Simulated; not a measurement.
Starting structure for Li on the 1x1 (110) surface of 3C silicon carbide (cut with top plane C + Si), one in a 2x2 cell, started at the site 'bridge C-Si (span 3.9 Å)'.

Host crystal: 3C silicon carbide, with a band gap (PBE, scalar-relativistic without spin-orbit coupling).

```yaml
crystal:
  lattice:
    - [6.19426, 0.00000, 0.00000]
    - [0.00000, 8.76000, 0.00000]
    - [0.00000, 0.00000, 27.00000]
  atoms:
    - { symbol: C, position: [0.00000, 0.36841, 0.35704] }
    - { symbol: C, position: [0.00000, 0.86841, 0.35704] }
    - { symbol: C, position: [0.50000, 0.36841, 0.35704] }
    - { symbol: C, position: [0.50000, 0.86841, 0.35704] }
    - { symbol: Si, position: [0.25000, 0.27125, 0.36602] }
    - { symbol: Si, position: [0.25000, 0.77125, 0.36602] }
    - { symbol: Si, position: [0.75000, 0.27125, 0.36602] }
    - { symbol: Si, position: [0.75000, 0.77125, 0.36602] }
    - { symbol: C, position: [0.25000, 0.11854, 0.41341] }
    - { symbol: C, position: [0.25000, 0.61854, 0.41341] }
    - { symbol: C, position: [0.75000, 0.11854, 0.41341] }
    - { symbol: C, position: [0.75000, 0.61854, 0.41341] }
    - { symbol: Si, position: [0.00000, 0.99658, 0.41191] }
    - { symbol: Si, position: [0.00000, 0.49658, 0.41191] }
    - { symbol: Si, position: [0.50000, 0.99658, 0.41191] }
    - { symbol: Si, position: [0.50000, 0.49658, 0.41191] }
    - { symbol: C, position: [0.00000, 0.37268, 0.47117] }
    - { symbol: C, position: [0.00000, 0.87268, 0.47117] }
    - { symbol: C, position: [0.50000, 0.37268, 0.47117] }
    - { symbol: C, position: [0.50000, 0.87268, 0.47117] }
    - { symbol: Si, position: [0.25000, 0.24764, 0.47189] }
    - { symbol: Si, position: [0.25000, 0.74764, 0.47189] }
    - { symbol: Si, position: [0.75000, 0.24764, 0.47189] }
    - { symbol: Si, position: [0.75000, 0.74764, 0.47189] }
    - { symbol: C, position: [0.25000, 0.12267, 0.52883] }
    - { symbol: C, position: [0.25000, 0.62267, 0.52883] }
    - { symbol: C, position: [0.75000, 0.12267, 0.52883] }
    - { symbol: C, position: [0.75000, 0.62267, 0.52883] }
    - { symbol: Si, position: [0.00000, 0.99762, 0.52811] }
    - { symbol: Si, position: [0.00000, 0.49762, 0.52811] }
    - { symbol: Si, position: [0.50000, 0.99762, 0.52811] }
    - { symbol: Si, position: [0.50000, 0.49762, 0.52811] }
    - { symbol: C, position: [0.00000, 0.36850, 0.58659] }
    - { symbol: C, position: [0.00000, 0.86850, 0.58659] }
    - { symbol: C, position: [0.50000, 0.36850, 0.58659] }
    - { symbol: C, position: [0.50000, 0.86850, 0.58659] }
    - { symbol: Si, position: [0.25000, 0.24654, 0.58809] }
    - { symbol: Si, position: [0.25000, 0.74654, 0.58809] }
    - { symbol: Si, position: [0.75000, 0.24654, 0.58809] }
    - { symbol: Si, position: [0.75000, 0.74654, 0.58809] }
    - { symbol: C, position: [0.25000, 0.11836, 0.64296] }
    - { symbol: C, position: [0.25000, 0.61836, 0.64296] }
    - { symbol: C, position: [0.75000, 0.11836, 0.64296] }
    - { symbol: C, position: [0.75000, 0.61836, 0.64296] }
    - { symbol: Si, position: [0.00000, 0.02120, 0.63398] }
    - { symbol: Si, position: [0.00000, 0.52120, 0.63398] }
    - { symbol: Si, position: [0.50000, 0.02120, 0.63398] }
    - { symbol: Si, position: [0.50000, 0.52120, 0.63398] }
    - { symbol: Li, position: [0.12500, 0.31978, 0.69037] }
```

Level of theory: PBE (plane waves to 420 eV, PAW).

Slab: 49 atoms, 7.7 Å thick at the start under the adsorbate (thin: gaps and levels are the slab's own); k 3x3x1, smearing 0.01 eV, dipole-corrected; 24 atoms held, the rest relaxed; no symmetry held; spin-polarised, no spin-orbit, no U, no dispersion correction. Held atoms (counted from 1): 1, 2, 3, 4, 5, 6, 7, 8, 9, 10, 11, 12, 13, 14, 15, 16, 17, 18, 19, 20, 21, 22, 23, 24.

Q: Which atoms move most when this structure relaxes, how far, and what energy is gained?

A: the energy falls by 0.60 eV. The run ends with a moment of 0.1 μB a cell, a value that depends on the mesh. At the end it is bonded to 2 C + Si. In PBE it is, or lies within 0.03 eV of, the lowest of the starts that converged. Moves over a fifth of the largest (Å, atoms counted from 1):

```json
[
 {"atom": "Li49", "Δx": "-0.77", "Δy": "-0.72", "Δz": "-0.07"}
]
```

Path of the relaxation:

| step | E − E_final (eV) |
|---|---|
| 1 | 0.600 |
| 2 | 0.356 |
| 4 | 0.180 |
| 5 | 0.105 |
| 6 | 0.037 |
| 7 | 0.004 |
| 9 | 0.000 |
| 10 | 0.000 |
